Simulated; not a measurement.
Functionals compared on the (100) (indexed on the two-atom tetragonal cell) surface of TiAl in its 1x1 cell (cut with top plane Ti, bottom plane Ti), outermost plane spacing 1.41 Å in the ideal cut (one of several cuts of this face), with 1 Ti a cell over the bulk's ratio, in the program (plane waves, PAW). The structure was relaxed with PBE; the other rows are single points on it. Cutoff 420 eV (500 eV for r2SCAN).

Slab: 9 atoms, Al4Ti5, 11.3 Å thick at the start; k 13x9x1, smearing 0.1 eV, dipole-corrected; all atoms relaxed; symmetry of the start imposed; no spin, no spin-orbit, no U. These notes are the PBE run's.

| functional | work function of the top face (eV) | rough cost of the single point |
|---|---|---|
| PBE | 3.33 | – |
| LDA | 3.58 | very roughly 40 core-seconds |
| PBEsol | 3.40 | about 40 core-seconds (a rough figure) |
| RPBE | 3.18 | roughly 40 core-seconds |
| r2SCAN | 3.25 | very roughly 80 core-seconds |

The program is a first-principles code.
